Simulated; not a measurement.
Response to strain in LiNbO3

Base system: LiNbO₃ (space group R3c, No. 161).

```
CELL_PARAMETERS angstrom
      2.59494     1.49819     4.67151
     -2.59494     1.49819     4.67151
      0.00000    -2.99637     4.67151
ATOMIC_POSITIONS crystal
  Li 0.28074 0.28074 0.28074
  Li 0.78074 0.78074 0.78074
  Nb 0.99950 0.99950 0.99950
  Nb 0.49950 0.49950 0.49950
  O  0.10960 0.35709 0.72016
  O  0.72016 0.10960 0.35709
  O  0.35709 0.72016 0.10960
  O  0.22016 0.85709 0.60960
  O  0.85709 0.60960 0.22016
  O  0.60960 0.22016 0.85709
```

Cartesian axes are those of the cell as printed.

Strains are applied to the cell and any free atomic positions relax.

Calculations: PBE, no spin-orbit coupling.

Notes on the quantities. pressure: mean of the normal stresses, compression positive; energy relative to the base: free energy F.

```tsv
case	pressure	energy relative to the base	gap character	shortest interatomic distance
base	0.01 GPa	0 meV/atom	–	1.884 Å
uniaxial strain ε_xx = +0.75 %	-0.71 GPa	+0.3 meV/atom	indirect, Γ → k = (0, 3/8, -3/8) in the run's primitive reciprocal basis	1.882 Å
uniaxial strain ε_xx = +1.50 %	-1.38 GPa	+1.3 meV/atom	direct at Γ	1.880 Å
uniaxial strain ε_xx = +2.25 %	-2.00 GPa	+2.9 meV/atom	direct at Γ	1.877 Å
```

Whether these cells are dynamically stable was not tested. Labels are those of the standard path for the cell's own space group.
